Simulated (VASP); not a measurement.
# Au: energy against volume

Au (fcc, Fm-3m, 17.927 Å³/atom and stress up to 0.16 GPa in the relaxed cell, cube axes along x, y and z) under an equal strain ε along all three axes. PBE in VASP (plane waves, PAW), 480 eV, 18×18×18 Γ-centred mesh, Methfessel-Paxton smearing 0.10 eV. Against the start cell, which lies near the measured one, the relaxed cell differs by 5.6 % in volume; the values below rest on it.

Here V stands for volume and E for E less E0.

| volume (Å³/atom) | E less E0 (meV/atom) | pressure (GPa) |
|---|---|---|
| 16.361 | ? | ? |
| 16.873 | 33.30 | 10.46 |
| 17.132 | 18.61 | 7.53 |
| 17.394 | 8.37 | 4.85 |
| 17.659 | 2.26 | 2.40 |
| 17.927 | 0.00 | 0.16 |
| 18.197 | 1.33 | -1.88 |
| 18.470 | 5.98 | -3.74 |
| 18.746 | 13.73 | -5.43 |
| 19.024 | 24.36 | -6.95 |

**Question.** Fit E against V with the third-order Birch-Murnaghan form, a cubic in V^(-2/3), and predict the withheld value at V = 16.361.

**Answer.** With u = V^(-2/3) - 0.146, the rows have u = 0.006010, 0.004474, 0.002959, 0.001465, -0.000008, -0.001456, -0.002884, -0.004292, -0.005676. Least squares gives E = -0.004 + 299.7·u + 839433·u² + 5407742·u³. Residuals (row less fit): 0.008, -0.014, -0.003, 0.006, 0.006, 0.008, -0.004, -0.016, 0.010; standard error 0.012 (degrees of freedom: 5). Its minimum lies at u = -0.000179, so V0 = (0.145821)^(-3/2) = 17.96. There d²E/du² = 1673000 and d³E/du³ = 3.245e7, so B0 = (4/9) × 17.96^(-7/3) × 1673000 × 0.160218 = 141 GPa (the last factor turns the table's units into GPa). At the withheld row, u = 0.009165, so E = -0.004 + 299.7 × 0.009165 + 839433 × 0.009165² + 5407742 × 0.009165³ = 77.416 meV/atom. The calculation gives 77.25 meV/atom, 0.166 meV/atom below the prediction (0.2 % of the range of E in the table). The row lies outside the fitted rows, so this is an extrapolation. From the scatter of the fitted rows alone, a prediction at this place has a standard error of 0.059 meV/atom, so the miss is 2.8 times that.

In a metal these values are sensitive to mesh and smearing; energies are taken to zero smearing, stresses follow the free energy. Spin-orbit coupling is left out, which can shift these values for the heavy elements here. Other structures, which can take over under pressure, weren't tried. The same form fitted to the pressure column gives B0' = 5.9. Rows are the converged runs of the series near zero and its far end; series whose fitted rows scatter by over a few per cent of the range, as at a crossing or softening among them, aren't shown in this form.
